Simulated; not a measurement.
The parent structure is KTaO3 in the cubic perovskite structure (space group Pm-3m, No. 221; a = 4.024 Å). Axes: x, y, z lie along the cube axes.

All numbers come from PBE (plane waves to 420 eV, PAW, no SOC).

Strains are applied to the cell and any free atomic positions relax.

One change was made to it. Results:

```tsv
quantity	base	after
pressure (mean of the normal stresses, compression positive)	0.1 kbar	0.3 kbar
energy relative to the base (free energy F)	0 meV/atom	+2.9 meV/atom
```

What was done to the base?
(A) tensor shear ε_xy = +2.00 %
(B) tensor shear ε_xy = +1.33 %
(C) tensor shear ε_xy = +0.33 %

B, tensor shear ε_xy = +1.33 %. For comparison, the energy relative to the base in the other runs: tensor shear ε_xy = +0.33 % gives +0.2 meV/atom; tensor shear ε_xy = +2.00 % gives +6.5 meV/atom.

Stability against distortions was not tested.

The program is a quantum-chemistry and plane-wave code.
